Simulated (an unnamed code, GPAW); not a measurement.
An unnamed-code input for a self-consistent single point of InI (Cmcm, 4 atoms in the cell) (DFT, PBEsol, plane waves, PAW files made with PBE):

Unnamed-code input:
```yaml
crystal:
  lattice:
    - [2.381518, -6.303977, 0.000000]
    - [2.381518, 6.303977, 0.000000]
    - [0.000000, 0.000000, 4.736967]
  atoms:
    - { symbol: In, position: [0.396730, 0.603270, 0.250000] }
    - { symbol: In, position: [0.603270, 0.396730, 0.750000] }
    - { symbol: I, position: [0.146100, 0.853900, 0.250000] }
    - { symbol: I, position: [0.853900, 0.146100, 0.750000] }
kpoints:
  mp_grid: { grid: [4, 4, 4] }
hamiltonian:
  xc: pbesol
  pseudopotentials: { paw: { folder: ./paw }, kind: paw }
scf:
  occupations: { method: fermi_dirac, width: 0.0037 Ry }
output:
  forces: true
  eigenvalues: true
  stress: true
```

Q: Translate this input to GPAW.

A: One input that does it (others would too):

```python
from ase import Atoms
from ase.units import GPa
from gpaw import GPAW, PW, FermiDirac

atoms = Atoms(['In', 'In', 'I', 'I'],
              cell=[[2.381518, -6.303977, 0.000000],
                    [2.381518, 6.303977, 0.000000],
                    [0.000000, 0.000000, 4.736967]],
              positions=[[2.381518, 1.302023, 1.184242],
                         [2.381518, -1.302023, 3.552725],
                         [2.381518, 4.461955, 1.184242],
                         [2.381518, -4.461955, 3.552725]],
              pbc=True)

calc = GPAW(mode=PW(600),
            xc='PBEsol',
            kpts={'size': (4, 4, 4), 'gamma': True},
            occupations=FermiDirac(0.05),
            nbands=-6,
            convergence={'forces': 0.001, 'bands': -4},
            symmetry={'symmorphic': False, 'tolerance': 0.0005},
            maxiter=100,
            txt='-')

atoms.calc = calc

energy = atoms.get_potential_energy()
print('Energy (eV):', round(energy, 6))
forces = atoms.get_forces()
print('Forces (eV/Ang):')
print(forces.round(5))
stress = atoms.get_stress()
print('Stress (GPa, Voigt):', (stress / GPa).round(4))
```

Basis, cutoffs, solver keys and any potentials are the target program's own. This input uses DFT PBEsol, plane waves, GPAW PAW datasets PBEsol (made by gpaw-setup). The width in Ry is rounded to four decimals.

The starting cell comes from a database of computed structures (which also holds hypothetical and non-ambient phases and stackings), without a prior relaxation at this level. For this run, on top of that: lattice scaled by 0.98.
